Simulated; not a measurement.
Consider SiC in the zinc blende structure (space group F-43m, No. 216; a = 4.380 Å). Axes: x, y, z lie along the cube axes.

All numbers come from PBE (PAW, spin-orbit coupling left out), earlier PAW set.

Strains are applied to the cell and any free atomic positions relax; under biaxial strain the out-of-plane vector relaxes too.

One change was made to it. Results:

| quantity | base | after |
|---|---|---|
| electron mass | 0.68 mₑ along k, 0.23 mₑ across (at X) | 0.66 mₑ along k, 0.22 mₑ across (at X) |
| energy relative to the base (free energy F) | 0 meV/atom | +31 meV/atom |

Problem. Which of these changes matches the shifts?
A. isotropic strain −2.15 %
B. isotropic strain +1.46 %
C. biaxial strain −0.68 %, plane normal [001], relaxed out of plane
D. isotropic strain −2.53 %

Solution. A, isotropic strain −2.15 %. For comparison, the energy relative to the base in the other runs: isotropic strain −2.53 % gives +43 meV/atom; isotropic strain +1.46 % gives +13 meV/atom; biaxial strain −0.68 %, plane normal [001], relaxed out of plane gives +1.3 meV/atom.

The levels and masses belong to the bands next to the band gap. Masses are band curvatures over ±0.01 Å⁻¹ around the edge. Along k means along the line from Γ to the band edge. Stability against distortions was not tested.
